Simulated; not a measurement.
Base system: SiS$_{2}$ (space group Ibam, No. 72; a = 5.803 Å, b = 9.892 Å, c = 5.546 Å; made of chains).

The other end (x = 1) is CS$_{2}$ (space group Ibam, No. 72; a hypothetical phase, not in the database extracts checked; made of chains): 20.32 Å³/atom, gap 1.63 eV; this end may not be an ambient phase.

Computed with Kohn–Sham DFT with the r2SCAN functional, run with PAW and 500 eV plane waves, without spin-orbit coupling.

Base values:

| Item | Value |
|---|---|
| Shortest interatomic distance | 2.134 Å |

It is then changed as follows: a fraction x = 0.25 of the Si sites is given to C, ordered in a cell of 12 atoms (starting symmetry P222) and fully relaxed.

Tabulated Pauling electronegativity and covalent radius: Si 1.90, 1.11 Å; C 2.55, 0.76 Å.

Starting cell:

```xyz
12
Lattice="0.0000 0.0000 -5.4353 -5.6877 0.0000 0.0000 0.0000 9.6952 0.0000" Properties=species:S:1:pos:R:3 pbc="T T T"
S     -3.9795     3.7347    -2.7176
S     -1.1357     8.5823     0.0000
S     -4.5520     8.5823    -2.7176
S     -1.7082     3.7347     0.0000
S     -3.9795     5.9605     0.0000
S     -1.1357     1.1129    -2.7176
S     -4.5520     1.1129     0.0000
S     -1.7082     5.9605    -2.7176
Si     0.0000     0.0000    -1.3588
C     -2.8439     4.8476    -4.0765
Si     0.0000     0.0000    -4.0765
Si    -2.8439     4.8476    -1.3588
```

Problem. What happens to the shortest interatomic distance and deviation of the volume from the linear?

Solution. The shortest interatomic distance decreases by 0.279 Å (2.134 Å → 1.855 Å); the deviation of the volume from the linear (Vegard-type) interpolation is +1.4 %.

These are small ordered cells, not random alloys; other orderings at the same x differ. Whether these cells are dynamically stable was not tested. No dispersion term is included, though the crystal is made of layers, chains or molecules, so its spacings can come out too wide.
